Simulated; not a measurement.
Unnamed-code run on AgGaS2 (P1, 8 atoms in the cell): self-consistent single point.

Level of theory: PBE (plane waves, PAW; the unnamed code).

The change in words: atoms moved at random. Reference geometry:
```yaml
crystal:
  lattice:
    - [-2.94365, 2.94365, 5.26382]
    - [2.94365, -2.94365, 5.26382]
    - [2.94365, 2.94365, -5.26382]
  atoms:
    - { symbol: Ga, position: [0.50000, 0.50000, 0.00000] }
    - { symbol: Ga, position: [0.25000, 0.75000, 0.50000] }
    - { symbol: Ag, position: [0.00000, 0.00000, 0.00000] }
    - { symbol: Ag, position: [0.75000, 0.25000, 0.50000] }
    - { symbol: S, position: [0.87500, 0.83500, 0.46000] }
    - { symbol: S, position: [0.16500, 0.62500, 0.04000] }
    - { symbol: S, position: [0.37500, 0.41500, 0.54000] }
    - { symbol: S, position: [0.58500, 0.12500, 0.96000] }
```

Reference input (self-consistent single point, DFT, PBE, plane waves, default PAW files): kpoints.mp_grid.grid = 4 4 4; hamiltonian.xc = pbe; hamiltonian.pseudopotentials = {kind: paw} (the program's default PAW files); scf.occupations.method = fermi_dirac; scf.occupations.width = 0.02 eV. This run's input differs from it in these lines:

Unnamed-code input:
```diff
@@ -7,10 +7,10 @@
   atoms:
-    - { symbol: Ga, position_ang: [0.00000000, 0.00000000, 5.26381500] }
-    - { symbol: Ga, position_ang: [2.94364800, 0.00000000, 2.63190750] }
-    - { symbol: Ag, position_ang: [0.00000000, 0.00000000, 0.00000000] }
-    - { symbol: Ag, position_ang: [-0.00000000, 2.94364800, 2.63190750] }
-    - { symbol: S, position_ang: [1.23633216, 1.47182400, 6.57976875] }
-    - { symbol: S, position_ang: [1.47182400, -1.23633216, 3.94786125] }
-    - { symbol: S, position_ang: [1.70731584, 1.47182400, 1.31595375] }
-    - { symbol: S, position_ang: [1.47182400, 4.17998016, -1.31595375] }
+    - { symbol: Ga, position_ang: [0.03212403, 0.00083305, 5.29099208] }
+    - { symbol: Ga, position_ang: [2.92504120, -0.03853530, 2.63906102] }
+    - { symbol: Ag, position_ang: [0.01601050, 0.00235786, 0.04028398] }
+    - { symbol: Ag, position_ang: [-0.01618123, 2.94211436, 2.61368944] }
+    - { symbol: S, position_ang: [1.25783551, 1.42253850, 6.54969657] }
+    - { symbol: S, position_ang: [1.47577438, -1.19378467, 3.87383096] }
+    - { symbol: S, position_ang: [1.70182888, 1.47228910, 1.31061624] }
+    - { symbol: S, position_ang: [1.43851074, 4.22313698, -1.26291029] }
 kpoints:
```

The program printed (abridged):

```
SCF iter   1: F=—  HF=-26359.372372 eV  |F-HF|=—  |Δ(HF+E_count)|=         —  Δρ=6.24e-4  dr2=3.65e-4  ethr=1.77e-3  ⟨swp⟩=6.4  Hψ=6915  notcnv=0  defer=1
all-band conjugate gradients solve this SCF's bands
preconditioner: auto → Resta (q_TF=auto, 2.416 Å⁻¹)
SCF iter   2: F=—  HF=-26359.374786 eV  |F-HF|=—  |Δ(HF+E_count)|=   2.41e-3  Δρ=3.50e-4  dr2=9.85e-5  ethr=4.15e-7  ⟨swp⟩=2.8  Hψ=4244  notcnv=0  defer=91
SCF iter   3: F=—  HF=-26359.375096 eV  |F-HF|=—  |Δ(HF+E_count)|=   3.11e-4  Δρ=1.15e-4  dr2=1.08e-5  ethr=1.12e-7  ⟨swp⟩=2.0  Hψ=2662  notcnv=0  defer=91
SCF iter   4: F=—  HF=-26359.375133 eV  |F-HF|=—  |Δ(HF+E_count)|=   3.64e-5  Δρ=2.92e-5  dr2=1.22e-6  ethr=1.22e-8  ⟨swp⟩=2.0  Hψ=2704  notcnv=0  defer=91
SCF iter   5: F=—  HF=-26359.375134 eV  |F-HF|=—  |Δ(HF+E_count)|=   1.43e-6  Δρ=1.41e-5  dr2=2.98e-7  ethr=1.38e-9  ⟨swp⟩=2.0  Hψ=3277  notcnv=0  defer=91
SCF iter   6: F=-26359.375134 eV  HF=-26359.375134 eV  |F-HF|=2.74e-8  |Δ(HF+E_count)|=   1.89e-7  Δρ=4.78e-6  dr2=4.24e-8  ethr=1.14e-10  ⟨swp⟩=9.1  Hψ=7892  notcnv=0
SCF 1 converged in 6 iterations: F = -26359.375134 eV  dr2 = 4.24e-8
Free energy (F): -26359.375134 eV
Internal energy: -26359.375134 eV  (E = F + TS)
E sigma→0 (E₀):  -26359.375134 eV
Fermi energy:    6.870432 eV
--- Forces (eV/Å), atoms counted from 1 ---
  atom   1  Ga    -0.47811126    -0.08170460    -0.47900058
  atom   2  Ga     0.66961780     0.62276966    -0.32904405
  atom   3  Ag    -0.12321376     0.10999565    -0.06424288
  atom   4  Ag     0.02777944    -0.12588999     0.07027018
  atom   5  S      0.11949003     0.62434702     0.43589474
  atom   6  S     -0.51492943    -0.67112336     0.63950333
  atom   7  S      0.13094608    -0.02705915     0.02816567
  atom   8  S      0.16840725    -0.45133857    -0.30155954
--- Stress (GPa, compression-positive) ---
       -1.653217       0.881443      -0.443762
        0.881443      -1.693293      -0.122887
       -0.443762      -0.122887      -0.973189
  P = ⅓ Tr σ = -1.4399 GPa (-14.399 kbar)
  The stress holds the Pulay correction. Without it, at fixed plane waves, as pw.x and ABINIT print it: P = -1.4735 GPa
```

The run converged in 6 iterations. Against the reference run the free energy rises by 14.2 meV/atom, the pressure goes from -1.65 to -1.44 GPa, the largest force goes from 0.074 to 1.060 eV/Å and the gap on the mesh goes from 0.884 to 0.857 eV.

The starting cell has typed, rounded lattice constants, without a prior relaxation at this level. Its lattice was rescaled by a random factor within 2.5 % of one. For this run, on top of that: atoms moved at random. Forces in this geometry exceed 1 eV/Å. The unnamed code's pressure includes its estimate of the finite-basis (Pulay) stress.
